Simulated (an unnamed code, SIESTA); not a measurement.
MoS₂ (P6_3/mmc, 6 atoms in the cell) computed with different codes at matched settings

Self-consistent single point. The Mo atoms of the two layers lie directly above each other (2Ha stacking, as in NbS₂), unlike in natural 2H molybdenite (2Hc), which has the same space group but Mo above S.

```
CELL_PARAMETERS angstrom
      3.21028     0.00000     0.00000
     -1.60514     2.78018     0.00000
      0.00000     0.00000    13.28118
ATOMIC_POSITIONS crystal
  Mo 0.00000 0.00000 0.25000
  Mo 0.00000 0.00000 0.75000
  S  0.33333 0.66667 0.36774
  S  0.66667 0.33333 0.63226
  S  0.66667 0.33333 0.86774
  S  0.33333 0.66667 0.13226
```

Shared settings, as the unnamed code writes them: kpoints.mp_grid.grid = 6 6 2; magnetization.spin_orbit = true; scf.occupations.method = fixed. Potentials and cutoffs stand in the table.

```
code                                                                                                                                                         model  pressure (GPa)  largest force (eV/Å)  gap on the mesh (eV)       cutoff
------  ----------------------------------------------------------------------------------------------------------------------------------------------------------  --------------  --------------------  --------------------  -----------
SIESTA  GGA PBE with spin-orbit coupling, numerical atomic orbitals DZP, PseudoDojo PBE fully relativistic norm-conserving potentials (rewritten from UPF to PSML)               –                 0.093                 1.053  grid 300 Ry
unnamed                                                                                                            PBE with spin-orbit coupling, default PAW files           -1.79                 0.201                 1.083       420 eV
```

A dash marks a value that a program does not give, or that is left out as unsure.

Gaps are read on the mesh.

The spread over the programs that give each value: largest force within 0.108 eV/Å; gap on the mesh within 0.030 eV.

SIESTA uses small atom-centred bases, whose incompleteness enters pressures, forces and empty levels differently from a plane-wave cutoff.

The starting cell comes from a database of computed structures (which also holds hypothetical and non-ambient phases and stackings), without a prior relaxation at this level. Its lattice was rescaled by a random factor within 2.5 % of one.

Keys are those of the unnamed code.
